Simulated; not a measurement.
# The (100) surface of germanium, 1 pair of surface atoms bonded, Cl on every dangling bond (bottom of the slab: built like the top, H on every dangling bond, free)

All values below come from HSE06, at the PBE geometry (plane waves to 420 eV, PAW).

Model: 24-atom slab, 16.6 Å thick at the start with caps and adatoms, 2x4x1 mesh, Fermi-Dirac 0.025 eV, dipole correction, single point; on the structure that PBE left under its start's symmetry; no spin, no spin-orbit, no U. It is one candidate, not shown to be the stable structure of the face.

- gap of the slab on its k-mesh = 1.21 eV
- highest filled level below the top vacuum level = 6.60 eV
- cost = about 60 core-minutes (a rough figure)
